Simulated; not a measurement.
Consider MoTe$_{2}$ in the 2H-MoS2 type structure (space group P6_3/mmc, No. 194; a = 3.497 Å, c = 13.696 Å; layered, stacked along the Cartesian z axis).

The change: a free-standing slab of 1 layer (3 atoms, 3 a layer) is cut normal to the stacking axis, with 15 Å of vacuum and the in-plane cell relaxed.

Levels (PAW): PBE-D3(BJ) (420 eV, scalar-relativistic without spin-orbit coupling); PBE+SOC (420 eV, noncollinear with spin-orbit coupling).

The geometry is relaxed with PBE-D3(BJ).

PBE-D3(BJ) hole mass: 0.71 mₑ (at K)
PBE-D3(BJ) band gap: 1.19 eV
PBE-D3(BJ) electron mass: 0.60 mₑ (at K)

### Question
Predict the hole mass, band gap and electron mass from PBE+SOC.

### Answer
The hole mass (in plane) changes from 0.71 mₑ (at K) to 0.64 mₑ (at K); the band gap falls by 0.14 eV, from 1.19 eV to 1.05 eV; the electron mass (in plane) becomes 0.54 mₑ (at K) (PBE-D3(BJ): 0.60 mₑ (at K)).

Single points use the geometry relaxed with PBE-D3(BJ). The spin-orbit shifts are approximate. Spin-orbit coupling, missing from the scalar runs, can matter with Te. Masses are band curvatures over ±0.01 Å⁻¹ around the edge. No phonon test of stability was made. The D3 term's C6 switches between coordination references near this geometry, which can add small steps to energies.
